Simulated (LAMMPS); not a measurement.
MD of ZrO2 (fluorite) with 30 % of Zr sites La at zero pressure over temperature, 730 atoms (76 La, 180 Zr, 474 O; vacant O sites balance the charge of La); each row names its start and has its own random arrangement.

Method: classical MD, Buckingham potential of Lewis and Catlow, J. Phys. C 18, 1149 (1985), first set, used with rigid ions (no shells), PPPM sums, short-range terms cut at 10 Å, modified for these runs by an r^-4 repulsive force inside the short-range force's maximum, run in LAMMPS.

```
T (K), start                                                                      state                  volume                   enthalpy  first peak of g(r), O-Zr  coordination number of La by O
-------------  ------------------------------------------------------------------------  ----------------------  -------------------------  ------------------------  ------------------------------
1200, crystal  crystal with O moved off the starting sites; no diffusion seen in 100 ps  13.147 ± 0.001 Å³/atom  -33.5406 ± 0.0003 eV/atom        2.12 Å, height 6.5        7.54 (counted to 3.38 Å)
1500, crystal                       crystal in place, with slow hops of O within 100 ps  13.241 ± 0.001 Å³/atom  -33.4623 ± 0.0005 eV/atom        2.10 Å, height 6.0        7.63 (counted to 3.34 Å)
2000, crystal                       crystal in place, with slow hops of O within 100 ps  13.392 ± 0.003 Å³/atom    -33.328 ± 0.001 eV/atom        2.09 Å, height 5.8        7.65 (counted to 3.42 Å)
2500, crystal              superionic: O diffuses in a host lattice that stays in place  13.547 ± 0.004 Å³/atom    -33.178 ± 0.002 eV/atom        2.08 Å, height 5.2        7.56 (counted to 3.38 Å)
```

Caution: the potential ionic pair potential lewis1985a is fitted to static crystal properties with a polarisable anion, which is rigid here.

Caution: the random arrangement on this lattice is imposed, and need not be a phase that exists in equilibrium.

Caution: a run this short can hold a crystal over, or a liquid under, the potential's own melting point, which these runs don't give.

States go by the mean squared displacement: a species diffuses where it passes 1.5 Å², still rises and gives D over 1e-6 cm²/s; a crystal has left its structure where atoms lie 0.35 Å off their sites on average or a cubic box changes its shape by 3 %, or the axial ratios of another lie 8 % off the starting cell's, which the potential's own relaxation can also do.

The ± values are statistical; the model's systematic error is not in them, nor is the scatter between random arrangements, which can outweigh them and hide small trends between rows, as in the coordination of La.
